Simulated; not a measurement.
Defect migration in rutile SnO2: interstitial Li, charge state +1. The step: a direct jump of one Li atom; the atom moves 1.62 Å along (0.00, 0.00, -0.50) of the unit cell; the moving atom starts with neighbours 4 O at 1.87 Å and ends with 4 O at 1.87 Å. DFT values are from the program (plane-wave PAW, 420 eV unless said) in a cell of 72 host sites, spin-restricted, static, with no finite-size correction. The charge state is imposed; whether it is stable for some Fermi level was not computed. Sites that were not tried may lie lower. For the PBE band: the saddle point's order was not checked, and it lies on a symmetry element of the cell, where a band can be held.

| Level | Forward barrier (eV) | Cost of the band or of the saddle's single point |
|---|---|---|
| CHGNet universal potential (has no charge state), its own band | 0.12 | - |
| PBE, one k-point at (0.250, 0.250, 0.250), band relaxed | 0.13 | around 14 core-minutes (rough) |
| PBE, a 2×2×2 k-point mesh shifted by half a step, same geometries | 0.13 | around 4 core-minutes (rough) |
| r2SCAN at 500 eV, one k-point at (0.250, 0.250, 0.250), same geometries | (withheld) | very roughly 110 core-seconds |

Problem. Fill in the missing entries.

Solution. 
- r2SCAN at 500 eV, one k-point at (0.250, 0.250, 0.250), same geometries, Forward barrier (eV): 0.16

The program is a quantum-chemistry and plane-wave code.
